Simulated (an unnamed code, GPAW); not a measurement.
An unnamed-code input for a self-consistent single point of K2PdF4 (P1, 7 atoms in the cell) (DFT, PBEsol, plane waves, PAW files made with PBE):

Unnamed-code input:
```yaml
# K2PdF4
crystal:
  lattice:
    - [4.723345, -2.963465, 0.000000]
    - [4.723345, 2.963465, 0.000000]
    - [-0.081108, 0.000000, 4.262118]
  atoms:
    - { symbol: K, position: [0.347735, 0.352654, 0.293677] }
    - { symbol: K, position: [0.651609, 0.652835, 0.712509] }
    - { symbol: Pd, position: [0.005536, -0.004197, -0.001039] }
    - { symbol: F, position: [0.133721, 0.654296, 0.775586] }
    - { symbol: F, position: [0.879256, 0.336007, 0.218598] }
    - { symbol: F, position: [0.332655, 0.871942, 0.225957] }
    - { symbol: F, position: [0.649487, 0.136465, 0.774712] }
basis:
  ecutwfc: 420.0
kpoints:
  mp_grid:
    grid: [4, 4, 5]
hamiltonian:
  xc: pbesol
  pseudopotentials:
    paw: { folder: ./paw }
    kind: paw
scf:
  occupations:
    method: fermi_dirac
    width: 0.01
output:
  forces: true
  eigenvalues: true
  stress: true
```

Translate this input to GPAW.

This is the input that was run; spellings and numerical settings could be chosen otherwise.

```python
from ase import Atoms
from ase.units import GPa
from gpaw import GPAW, PW, FermiDirac

atoms = Atoms(['K', 'K', 'Pd', 'F', 'F', 'F', 'F'],
              cell=[[4.723345, -2.963465, 0.000000],
                    [4.723345, 2.963465, 0.000000],
                    [-0.081108, 0.000000, 4.262118]],
              positions=[[3.284359, 0.014577, 1.251686],
                         [6.103549, 0.003633, 3.036797],
                         [0.006409, -0.028843, -0.004428],
                         [3.659170, 1.542706, 3.305639],
                         [5.722376, -1.609899, 0.931690],
                         [5.671400, 1.598158, 0.963055],
                         [3.649487, -1.520323, 3.301914]],
              pbc=True)

calc = GPAW(mode=PW(900),
            xc='PBEsol',
            kpts={'size': (4, 4, 5), 'gamma': True},
            occupations=FermiDirac(0.01),
            nbands=-8,
            convergence={'bands': -6},
            symmetry={'symmorphic': False, 'tolerance': 0.0005},
            maxiter=100)

atoms.calc = calc

energy = atoms.get_potential_energy()
print('Energy (eV):', round(energy, 6))
forces = atoms.get_forces()
print('Forces (eV/Ang):')
print(forces.round(5))
stress = atoms.get_stress()
print('Stress (GPa, Voigt):', (stress / GPa).round(4))
```

Basis settings and potentials, where a program has them, do not carry over. This input uses DFT PBEsol, plane waves, GPAW PAW datasets PBEsol (made by gpaw-setup).

The starting cell comes from a database of computed structures (which also holds hypothetical and non-ambient phases and stackings), without a prior relaxation at this level. For this run, on top of that: atoms moved at random.
